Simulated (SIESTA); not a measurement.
Worked example: self-consistent single point of the (111) slab of Si (cut from a parent of space group no. 227; 4 atoms in the cell) in SIESTA.

Level of theory: GGA PBEsol, numerical atomic orbitals DZP, PseudoDojo PBEsol standard norm-conserving potentials (rewritten from UPF to PSML) (SIESTA 5.4.2).

The change in words: vacuum of 3 angstrom (first run: 14 Å). Reference geometry:
```xyz
4
Lattice="3.8288 0.0000 0.0000 1.9144 3.3158 0.0000 0.0000 0.0000 19.4709" Properties=species:S:1:pos:R:3 pbc="T T T"
Si     1.4358     0.8290     7.0000
Si     1.4358     0.8290     9.3447
Si     3.3502     1.9342    10.1262
Si     3.3502     1.9342    12.4709
```

Reference input (self-consistent single point, DFT, GGA PBEsol, numerical atomic orbitals DZP, PseudoDojo PBEsol standard norm-conserving potentials (rewritten from UPF to PSML)): XC.functional = GGA; XC.authors = PBEsol; potentials = PseudoDojo PBEsol standard; PAO.BasisSize = DZP; PAO.EnergyShift = 0.01 Ry; MeshCutoff = 350 Ry; kgrid.MonkhorstPack = 7 7 1; OccupationFunction = FD; ElectronicTemperature = 0.01 eV; MaxSCFIterations = 150; SCF.Mixer.Method = Pulay; SCF.Mixer.Weight = 0.25. This run's input differs from it in these lines:

```diff
@@ -13,3 +13,3 @@
      1.914388000    3.315818000    0.000000000
-     0.000000000    0.000000000   19.470895000
+     0.000000000    0.000000000    8.470893000
 %endblock LatticeVectors
@@ -17,6 +17,6 @@
 %block AtomicCoordinatesAndAtomicSpecies
-     2.713252235    1.566496975   13.228084634  1
-     2.713252235    1.566496975   17.658934260  1
-     6.330918263    3.655157519   19.135724692  1
-     6.330918263    3.655157519   23.566574317  1
+     2.713252235    1.566496975    2.834589791  1
+     2.713252235    1.566496975    7.265432200  1
+     6.330918263    3.655157519    8.742235601  1
+     6.330918263    3.655157519   13.173078010  1
 %endblock AtomicCoordinatesAndAtomicSpecies
```

Output, abridged:

```
        iscf     Eharris(eV)        E_KS(eV)     FreeEng(eV)     dDmax    Ef(eV) dHmax(eV)
   scf:    1     -457.519273     -455.348891     -455.350024  1.615766 -4.128867  1.706679
   scf:    2     -455.598903     -455.578807     -455.580208  0.024668 -4.294410  0.262156
   scf:    3     -455.609560     -455.596923     -455.598397  0.009904 -4.311043  0.210319
   scf:    4     -455.610878     -455.605416     -455.607437  0.020322 -4.367844  0.060703
   scf:    5     -455.606078     -455.605873     -455.608004  0.011011 -4.388613  0.020595
   scf:    6     -455.605628     -455.605835     -455.607989  0.000789 -4.393743  0.033605
   scf:    7     -455.606032     -455.605963     -455.608063  0.000611 -4.392846  0.001133
   scf:    8     -455.605964     -455.605963     -455.608062  0.000019 -4.392836  0.001854
   scf:    9     -455.605951     -455.605957     -455.608063  0.000105 -4.392974  0.000093
   scf:   10     -455.605957     -455.605957     -455.608063  0.000007 -4.392998  0.000229
SCF Convergence by DM+H criterion
max |DM_out - DM_in|         :     0.0000068149
max |H_out - H_in|      (eV) :     0.0002285311
SCF cycle converged after 10 iterations

Using DM_out to compute the final energy and forces

siesta: E_KS(eV) =             -455.6060

siesta: E_KS - E_eggbox =      -455.6060

siesta: Atomic forces (eV/Ang):
     1    0.000000    0.000000   -0.769851
     2   -0.000025   -0.000013    0.169981
     3    0.000025    0.000014   -0.169937
     4   -0.000009   -0.000005    0.769711
   Tot   -0.000008   -0.000005   -0.000095
   Max    0.769851
   Res    0.321830    sqrt( Sum f_i^2 / 3N )
   Max    0.769851    constrained

Stress tensor Voigt[x,y,z,yz,xz,xy] (kbar):       75.98       75.98      -24.93       -0.00       -0.00       -0.00
(Free)E + p*V (eV/cell)     -458.4504
   [... lines left out ...]
siesta: FreeEng =      -455.608063
   [... lines left out ...]
siesta:     0.047425   -0.000000   -0.000000
siesta:    -0.000000    0.047425   -0.000000
siesta:    -0.000000   -0.000000   -0.015559

siesta: Cell volume =        107.542457 Ang**3

siesta: Pressure (static):
siesta:                Solid            Molecule  Units
siesta:          -0.00028786         -0.00042555  Ry/Bohr**3
siesta:          -0.02643013         -0.03907201  eV/Ang**3
siesta:         -42.34573519        -62.60026634  kBar
```

The run converged in 10 iterations. Against the reference run the free energy falls by 92.9 meV/atom and the largest force goes from 0.126 to 0.770 eV/Å. With so thin a vacuum the slab interacts with its periodic images, so these values don't describe an isolated slab.

The starting cell has typed, rounded lattice constants, without a prior relaxation at this level. The slab is cut from that crystal, and its faces are unrelaxed. The cut leaves each outermost atom with one bond and three dangling ones, unlike the usual cleavage of Si(111), which leaves one dangling bond per surface atom. Its lattice was rescaled by up to half a per cent. Spin polarisation is off, though cut faces can carry moments; the slab shows no gap. Values carry the incompleteness of an atom-centred basis.
